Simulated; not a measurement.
Data:

End structure of the (101) surface of alpha cristobalite (a metastable polymorph) (every outer O closed by H; a constructed slab, bottom: O):

```xyz
30
Lattice="5.0830 0.0000 0.0000 0.0000 8.7310 0.0000 0.0000 0.0000 29.0000" Properties=species:S:1:pos:R:3 pbc="T T T"
O      4.2710     1.4910    10.4466
O      0.9755     3.9965    10.4583
Si     4.0535     0.7948    11.9078
O      4.2018     7.9031    11.7427
Si     1.3863     4.7029    11.8996
O      2.5418     1.0563    12.4570
O      2.6709     5.6861    11.6953
O      0.1114     5.5418    12.4230
O      5.0913     1.4276    13.0032
Si     3.8761     6.4819    12.4676
O      1.7076     3.5381    12.9959
Si     1.5151     1.9488    13.3363
O      3.4583     6.7535    14.0110
O      1.8094     1.7361    14.9178
Si     3.3283     6.5399    15.6094
O      3.5897     4.9764    15.9652
Si     1.3626     2.0182    16.4586
O      1.8220     6.9760    16.0344
O      2.5386     2.8358    17.2303
O     -0.0098     2.8777    16.4842
O      4.3594     7.5357    16.3918
Si     3.8535     3.7884    17.0657
O      1.1350     0.5730    17.1991
Si     0.7653     7.7298    17.0113
O      4.1577     4.4227    18.5372
O      0.6940     6.9750    18.4818
H      4.8433     2.2818    10.4111
H      1.7093     3.8264     9.8477
H      4.7643     5.1881    18.5838
H      1.4644     7.0538    19.0639
```

Model: 30-atom slab, H4O18Si8, 9.9 Å thick at the start with caps and adatoms (thin: gaps and levels are the slab's own), 4x3x1 mesh, Fermi-Dirac 0.025 eV, dipole correction, all atoms relaxed; no symmetry held; no spin, no spin-orbit, no U.

Problem. Estimate the gap of the slab on its k-mesh that PBE returns for this input.

Solution. 5.44 eV

Problem. What is the computed highest filled level below the top vacuum level (PBE)?

Solution. 7.51 eV
